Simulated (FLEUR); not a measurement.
Several settings converged on Au (Fm-3m, 1 atom in the cell)

```xyz
1
Lattice="0.0000 2.0339 2.0339 2.0339 0.0000 2.0339 2.0339 2.0339 0.0000" Properties=species:S:1:pos:R:3 pbc="T T T"
Au     0.0000     0.0000     0.0000
```

Base method: FLEUR with PBEsol, all-electron FLAPW (FLEUR), scalar-relativistic valence.

Base settings: Kmax = 4 1/bohr; GmaxXC = 16 1/bohr; xcFunctional = PBEs; jspins = 1; l_soc = F; mode = hist; fermiSmearingEnergy = 0.00367493 Htr; mesh (inpgen div1-3) = 10 10 10; inpgen gamma flag = true; Gmax = 16 1/bohr.

Core times come from one kind of shared machine, to one figure; runs under 30 s give none.

**The width of Fermi-Dirac smearing**

In this ladder: kpt_div = 16 16 16.

Narrow widths need finer meshes than wide ones, so the last steps can hold mesh noise.

Only quantities that move along the ladder and can be compared are tabulated; pressure and forces are left out, as mesh noise rules them at narrow widths.

| fermiSmearingEnergy | free energy less the last step's (meV/atom) | energy extrapolated to zero width less the last step's (meV/atom) |
|---|---|---|
| 0.0367493 Htr | -662.10 | 127.93 |
| 0.0183747 Htr | -126.58 | 17.76 |
| 0.0110248 Htr | -41.12 | 0.85 |
| 0.00734986 Htr | -17.56 | -0.24 |
| 0.00367493 Htr | -3.55 | -0.05 |
| 0.00183747 Htr | 0.00 | 0.00 |

Widest fermiSmearingEnergy that holds the free energy within 5 meV/atom: not settled: the last two steps still differ by 3.6 meV/atom, over half the tolerance, so the ladder does not show it.

Widest fermiSmearingEnergy that holds the energy extrapolated to zero width within 0.5 meV/atom of the last step, with all finer ones: 0.00734986 Htr; the step before is off by 0.85 meV/atom.

The extrapolation to zero width removes most of the smearing's effect on the energy.

**The width of Gaussian smearing**

In this ladder: mode = gauss; kpt_div = 16 16 16.

Narrow widths need finer meshes than wide ones, so the last steps can hold mesh noise.

Only quantities that move along the ladder and can be compared are tabulated; pressure and forces are left out, as mesh noise rules them at narrow widths.

| fermiSmearingEnergy | total energy (no entropy term) less the last step's (meV/atom) |
|---|---|
| 0.0367493 Htr | 74.94 |
| 0.0183747 Htr | 17.06 |
| 0.0110248 Htr | 6.06 |
| 0.00734986 Htr | 2.44 |
| 0.00367493 Htr | 0.41 |
| 0.00183747 Htr | 0.00 |

Widest fermiSmearingEnergy that holds the total energy (no entropy term) within 1 meV/atom of the last step, with all finer ones: 0.00367493 Htr; the step before is off by 2.4 meV/atom.

**The mesh under tetrahedron occupations**

In this ladder: mode = tetra; fermiSmearingEnergy = 0.0001 Htr.

Only quantities that move along the ladder and can be compared are tabulated.

| kpt_div | free energy less the last step's (meV/atom) | core time / last (rough) |
|---|---|---|
| 6 6 6 | 219.31 | – |
| 7 7 7 | 166.84 | – |
| 9 9 9 | 99.04 | – |
| 11 11 11 | 64.14 | – |
| 14 14 14 | 36.10 | – |
| 17 17 17 | 22.08 | – |
| 21 21 21 | 11.50 | 0.3 |
| 26 26 26 | 4.47 | 0.6 |
| 32 32 32 | 0.00 | 1 |

Coarsest kpt_div that holds the free energy within 5 meV/atom: not settled: the last two steps still differ by 4.5 meV/atom, over half the tolerance, so the ladder does not show it.

On the base run: the starting cell has typed, rounded lattice constants, without a prior relaxation at this level. Its lattice was rescaled by up to half a per cent. Values depend on the basis (sphere radii, cutoffs, local orbitals), which need not be converged.

Left out of this page: 4 runs of the series outside the window shown, repeating another row's setting, or not comparable.
